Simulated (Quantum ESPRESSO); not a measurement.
Variants of one calculation on a (001) slab of KBr (cut from a parent of space group no. 225; 4 atoms in the cell)

```
CELL_PARAMETERS angstrom
      4.65918     0.00000     0.00000
     -4.65918     4.65918     0.00000
      0.00000     0.00000    19.29450
ATOMIC_POSITIONS crystal
  Br 0.97801 0.50725 0.58882
  Br 0.98059 0.99204 0.40615
  K  0.01638 0.00528 0.59135
  K  0.02501 0.49544 0.41367
```

Base run A: Quantum ESPRESSO with PBE, PseudoDojo standard norm-conserving (PBE) pseudopotentials, self-consistent single point.

Its settings: ecutwfc = 75 Ry; occupations = smearing; smearing = gaussian; degauss = 0.0036749 Ry; potentials = {Br: Br.upf, K: K.upf}; K_POINTS = automatic 5 4 1 0 0 0; tefield = true; dipfield = true; edir = 3; emaxpos = 0.969; eopreg = 0.05; eamp = 0; conv_thr = 1e-09 Ry; mixing_beta = 0.3.

The starting cell comes from a database of computed structures (which also holds hypothetical and non-ambient phases and stackings), without a prior relaxation at this level. The slab is cut from that crystal, and its faces are unrelaxed. Its atoms were displaced at random. Spin polarisation is off, though cut faces can carry moments; a gap of a slab can lie between surface states.

ΔF is the free energy per atom less that of run A. 

Run A gave: largest force (eV/Å) 0.306; gap on the mesh (eV) 4.144; k-points 11.

Runs:
- B: K_POINTS: automatic 5 4 1 0 0 0 → automatic 4 3 1 0 0 0
- C: vacuum of 12 angstrom (first run: 16 Å); tefield: true → default; dipfield: true → default; edir: 3 → default; emaxpos: 0.969 → default; eopreg: 0.05 → default; eamp: 0 → default; and 1 further keys
- D: lattice scaled in the plane by 1.015; ecutwfc: 75 Ry → 45 Ry
- E: nosym: default → true
- F: mixing_beta: 0.3 → 0.5; mixing_mode: default → plain

### Question
What does run D change against A?

### Answer
The free energy goes up by 74.3 meV/atom, the largest force goes from 0.306 to 0.284 eV/Å and the gap on the mesh goes from 4.144 to 4.095 eV.

### Question
What does run C change against A?

### Answer
The free energy is nearly the same (within 1 meV/atom), the largest force goes from 0.306 to 0.288 eV/Å and the gap on the mesh goes from 4.144 to 4.221 eV.

```
run  ΔF (meV/atom)  largest force (eV/Å)  gap on the mesh (eV)  k-points
---  -------------  --------------------  --------------------  --------
A             0.00                 0.306                 4.144        11
B             0.37                 0.306                 4.143         7
C            -0.66                 0.288                 4.221        33
D             74.3                 0.284                 4.095        11
E             0.00                 0.306                 4.144        11
F             0.00                 0.306                 4.144        11
```
